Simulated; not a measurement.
Cell and atoms of molten In9Ga9Zn9O36H4: The frame is taken from the liquid, at a set temperature of 2300 K (mean kinetic temperature of the stretch 2520 K), run with the CHGNet potential and a short-range wall. O atoms were pushed apart under 1.9 Å during the dynamics, to hinder bonds among them. The volume is set by the preparation, not predicted. It is a model cell: composition and starting density were chosen by hand, and all elements were melted together. Formal charges leave 4 electrons over. The stretch lasted under a few ps.

```xyz
67
Lattice="9.3417 0.0000 0.0000 0.0000 9.3417 0.0000 0.0000 0.0000 9.3417" Properties=species:S:1:pos:R:3 pbc="T T T"
In     7.6352     7.0403     0.2156
In     2.7634     7.4136     4.5996
In     5.3001     0.8172     3.7572
In     1.7779     2.1214     2.6987
In     5.6509     8.5011     6.8905
In     2.0868     8.6619     1.7850
In     1.7626     5.2058     2.0600
In     7.1693     4.5162     6.4302
In     1.4520     4.8621     6.4186
Ga     4.6352     5.1092     7.5872
Ga     3.0133     0.5634     8.3098
Ga     4.8145     6.5524     1.4951
Ga     5.1143     1.9223     0.6598
Ga     1.6458     6.5155     8.7712
Ga     8.6349     7.9719     6.6281
Ga     4.8791     1.9860     6.5111
Ga     8.9800     8.7083     3.9655
Ga     1.4249     2.7388     8.8269
Zn     8.8165     3.9249     3.9915
Zn     8.4289     1.5622     2.3263
Zn     5.8558     3.6887     3.2432
Zn     6.7930     3.4739     8.9474
Zn     6.8596     6.6766     3.9273
Zn     8.3314     0.9932     8.8336
Zn     3.0610     3.5637     5.0278
Zn     8.1305     2.1348     5.6625
Zn     1.5242     0.9217     5.7044
O      7.5005     2.2026     7.4865
O      2.9048     8.1712     9.1141
O      0.8409     6.8450     5.5327
O      2.9643     9.1351     6.6138
O      1.5073     8.8679     4.0839
O      7.5566     0.5014     3.6592
O      0.5347     6.7533     1.1001
O      3.0687     1.8066     4.0210
O      3.1700     2.0804     0.3854
O      4.3599     8.6087     4.9186
O      7.1405     4.7178     4.0234
O      0.1044     7.2343     8.2208
O      9.0967     0.4068     5.9344
O      0.8073     2.4170     4.3191
O      7.2937     8.7258     8.3476
O      4.9196     0.5518     8.2806
O      5.5585     6.0386     8.9584
O      3.4730     6.9492     2.5956
O      7.0360     1.6695     0.9726
O      6.5348     7.0513     2.1496
O      5.0819     3.5231     1.6021
O      2.8869     5.7734     7.5075
O      1.0170     1.2441     8.2192
O      2.2763     4.3780     3.7425
O      3.5395     5.1218     1.1348
O      8.1071     4.7921     0.1632
O      1.0097     3.3395     1.1851
O      7.2306     7.8135     5.6854
O      2.7091     3.4217     6.8281
O      5.1406     3.1588     8.1400
O      8.8635     6.9264     3.4200
O      0.4029     0.1590     1.5026
O      5.0869     4.8584     5.8822
O      5.2070     2.5454     4.6326
O      4.7349     0.4129     1.9089
O      8.9857     4.0055     6.3925
H      0.0356     6.6801     4.3074
H      4.3270     4.3205     1.0671
H      9.0973     5.0028     0.2635
H      3.3318     9.2585     5.4982
```

These are PBE, scalar-relativistic without spin-orbit coupling (plane waves to 420 eV, PAW) values and carry that method's errors. Sampling: the zone centre alone; Fermi-Dirac width 0.1 eV; no spin polarisation.

Task: What static pressure (without the ions' kinetic part) does the frame have on this sampling and cutoff?

Result: 94.0 kbar

Task: Give the forces on the atoms.

Result: 
```csv
atom,Fx,Fy,Fz
In1,0.38,-1.00,0.71
In2,0.00,-2.56,0.53
In3,-0.54,-2.85,-1.42
In4,1.03,-0.21,-5.14
In5,-0.68,0.63,0.66
In6,3.52,-2.28,-0.94
In7,-1.12,1.65,-1.02
In8,-3.82,1.55,-0.07
In9,-2.49,2.77,-1.15
Ga10,-1.17,-0.67,2.50
Ga11,-0.34,-0.86,1.85
Ga12,0.99,-0.34,-1.97
Ga13,-1.43,-2.77,0.50
Ga14,2.03,2.64,0.93
Ga15,4.57,0.76,3.68
Ga16,0.86,0.47,1.82
Ga17,0.00,0.89,-0.04
Ga18,2.85,3.54,1.91
Zn19,1.46,-0.58,-0.21
Zn20,-0.62,-0.29,-1.14
Zn21,-0.74,0.06,-0.62
Zn22,2.08,0.07,1.12
Zn23,0.83,0.27,0.66
Zn24,-0.06,-0.42,-0.15
Zn25,3.17,-2.72,0.10
Zn26,0.87,-2.21,0.50
Zn27,1.02,0.71,-0.21
O28,-0.50,0.43,-0.77
O29,-1.25,-0.77,1.47
O30,0.43,-1.33,0.66
O31,-1.76,0.97,-1.92
O32,-0.70,1.41,-2.02
O33,-0.27,0.51,0.50
O34,2.59,-1.78,0.57
O35,2.57,-1.82,2.26
O36,-1.33,-1.20,-1.30
O37,1.99,-0.15,-0.19
O38,1.03,0.60,1.02
O39,-2.04,0.48,-2.96
O40,-1.04,-1.82,-0.30
O41,-5.33,1.10,3.01
O42,0.56,-1.09,-0.70
O43,-0.23,0.86,-0.25
O44,0.44,1.01,-0.07
O45,-2.68,2.20,2.23
O46,1.10,1.12,-0.97
O47,-1.67,-0.26,-1.96
O48,1.41,-0.10,-0.06
O49,-0.17,1.97,1.31
O50,-1.15,-3.33,-1.67
O51,-1.57,2.45,-0.90
O52,0.94,0.48,-2.41
O53,0.61,1.53,0.05
O54,-1.23,0.82,0.30
O55,-3.31,-1.95,-2.69
O56,0.96,-3.30,1.48
O57,-1.19,1.38,-0.90
O58,-0.11,-0.08,1.33
O59,-3.06,2.73,0.66
O60,0.72,0.81,-0.65
O61,1.74,2.22,2.10
O62,-0.69,0.02,-1.22
O63,2.34,-0.62,-1.03
H64,0.05,-0.18,-0.48
H65,-0.87,-0.37,0.85
H66,-1.68,-1.08,-0.14
H67,1.66,-0.10,2.36
```
(forces in eV/Å)
